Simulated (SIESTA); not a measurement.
**Convergence study of the k-point mesh at a smearing width of 0.02 eV for Zr (P-3m1, 2 atoms in the cell)**

```
CELL_PARAMETERS angstrom
      1.62308    -2.81125     0.00000
      1.62308     2.81125     0.00000
      0.00000     0.00000     5.17575
ATOMIC_POSITIONS crystal
  Zr 0.33333 0.66667 0.25966
  Zr 0.66667 0.33333 0.75000
```

Method: GGA PBE, numerical atomic orbitals DZP, PseudoDojo PBE standard norm-conserving potentials (rewritten from UPF to PSML) run with SIESTA.

Base settings: XC.functional = GGA; XC.authors = PBE; potentials = PseudoDojo PBE standard; PAO.BasisSize = DZP; PAO.EnergyShift = 0.01 Ry; MeshCutoff = 400 Ry; kgrid.MonkhorstPack = 5 5 3; OccupationFunction = MP; OccupationMPOrder = 0; ElectronicTemperature = 1160.45 K.

In this ladder: ElectronicTemperature = 232.09 K.

Only quantities that move along the ladder and can be compared are tabulated.

Core times come from one kind of shared machine, to one figure; runs under 30 s give none.

The starting cell has typed, rounded lattice constants, without a prior relaxation at this level. Its lattice was rescaled by up to half a per cent. One atom was moved a little off its site on purpose. Values carry the incompleteness of an atom-centred basis. Without a gap this mesh is coarse (it stands for a supercell whose shortest vector is 16 Å).

Steps (kgrid.MonkhorstPack): 4 4 3; 5 5 3; 6 6 4; 7 7 4; 9 9 5; 11 11 6; 13 13 7; 15 15 9; 19 19 10; 23 23 13; 28 28 15.

Question: What is the coarsest kgrid.MonkhorstPack that holds the forces within 0.02 eV/Å of the last step, with all finer ones?

Answer: 15 15 9, at about 0.2 of the last step's time; the step before is off by 0.024 eV/Å.

Question: What is the coarsest kgrid.MonkhorstPack that holds the pressure within 0.1 GPa of the last step, with all finer ones?

Answer: 9 9 5; the step before is off by 0.21 GPa.

Question: What is the coarsest kgrid.MonkhorstPack that holds the free energy within 2 meV/atom of the last step, with all finer ones?

Answer: 11 11 6; the step before is off by 2.3 meV/atom.

| kgrid.MonkhorstPack | free energy less the last step's (meV/atom) | pressure (GPa) | largest difference of a force vector from the last step's (eV/Å) | core time / last (rough) |
|---|---|---|---|---|
| 4 4 3 | 42.65 | -1.89 | 0.059 | – |
| 5 5 3 | 1.63 | -2.38 | 0.024 | – |
| 6 6 4 | 5.22 | -2.83 | 0.039 | – |
| 7 7 4 | 2.20 | -2.42 | 0.023 | – |
| 9 9 5 | -2.34 | -2.55 | 0.033 | – |
| 11 11 6 | -0.11 | -2.72 | 0.024 | – |
| 13 13 7 | 0.63 | -2.59 | 0.024 | – |
| 15 15 9 | -1.43 | -2.61 | 0.003 | 0.2 |
| 19 19 10 | 0.34 | -2.64 | 0.014 | 0.4 |
| 23 23 13 | -0.20 | -2.66 | 0.005 | 0.6 |
| 28 28 15 | 0.00 | -2.64 | 0.000 | 1 |
